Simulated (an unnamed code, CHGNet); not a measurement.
For HfGe2 (Cmcm, No. 63, 6 atoms in the cell; start mp-13683), the machine-learned potential CHGNet 0.3.0 (trained on PBE and PBE+U data) gives:

| Item | Result |
|---|---|
| volume per atom | 18.20 Å³/atom |
| enthalpy of formation | -0.614 eV/atom |

**Question.** What does PBE-D4 (plane waves, PAW; the unnamed code) give for the same quantities?

**Answer.** 
- equilibrium volume per atom: 17.70 Å³/atom (drops by 2.7 %)
- formation enthalpy: -0.524 eV/atom (moves by +0.090 eV/atom)

Changes are worked out from the printed values.

Unless a cell is named, each level is at its own relaxed cell (CHGNet 0.3.0 18.20, PBE-D4 17.70 Å³/atom).

Levels without +SOC leave out spin–orbit coupling, which shifts energies and cells of such heavy elements.

Caveats: the relaxation could not lower the start's symmetry, so the cell can be a saddle point above a distorted one (CHGNet 0.3.0, PBE-D4). The unnamed code's density-functional and Hartree–Fock values are scalar-relativistic unless marked +SOC, with PAW data made under PBE.

A start named mp-… is a Materials Project structure, which need not be a measured phase.
